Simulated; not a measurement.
# PbS (model structure, started from a trigonal CdTe type and relaxed to rock salt, Fm-3m, No. 225, 6 atoms in the cell): properties by level of theory

```json
[
 {"level (code)": "LDA", "cohesive energy (eV/atom)": "(withheld)", "band gap (eV)": "0.06"},
 {"level (code)": "PBEsol", "cohesive energy (eV/atom)": "3.91", "band gap (eV)": "(withheld)"},
 {"level (code)": "PBE-D3(BJ)", "cohesive energy (eV/atom)": "3.89", "band gap (eV)": "0.36"},
 {"level (code)": "r²SCAN+rVV10", "cohesive energy (eV/atom)": "3.76", "band gap (eV)": "0.59"}
]
```

Task: Complete the blanks.

Result: 
- LDA, cohesive energy (eV/atom): 4.37
- PBEsol, band gap (eV): 0.19

Computed values are for a static lattice. Spin–orbit coupling is included only where a level's name says +SOC; with heavier elements it mostly lowers gaps and can invert bands.  Each level is taken at its own relaxed cell. Cutoffs differ between the levels. The program's density-functional and Hartree–Fock values are scalar-relativistic unless marked +SOC, with PAW data made under PBE.

The program's density-functional and Hartree–Fock values are scalar-relativistic unless marked +SOC, with PAW data made under PBE.

Unless a cell is named, each level is at its own relaxed cell (LDA 24.98, PBEsol 25.71, PBE-D3(BJ) 26.12, r²SCAN+rVV10 26.22 Å³/atom). At PBE-D3(BJ) an interatomic distance lies near a switch of the dispersion term, which can move that level's cell.

Free atoms are spin-polarised, in the lowest state found; at levels without +SOC their spin–orbit coupling is left out.

A model structure was made by putting elements into a prototype or built by hand; here it ended with the formula and space group of a phase in our tables.
